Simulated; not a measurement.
The reference is NbN in the rock salt structure (space group Fm-3m, No. 225; a = 4.4119 Å; relaxed with 0.1 eV smearing). Axes: x, y, z lie along the cube axes.

Level of theory: r2SCAN/PAW, spin-orbit coupling left out.

A first run, uniaxial strain ε_yy = +1.13 %, gives secant values C11 ≈ 640 GPa and C12 ≈ 140 GPa from its stress. A second run applies biaxial strain −2.39 %, plane normal [001].

Task: What does linear elasticity predict for −ε⊥/ε∥ in the second run, and what does the run give?

Result: Linear elasticity: 2 C12/C11 = 0.44. The run gives 0.45; any difference comes from nonlinear terms at these strains and numerical noise.

Relaxations keep the symmetry of their start, so a distortion to a lower symmetry or another phase is not found.
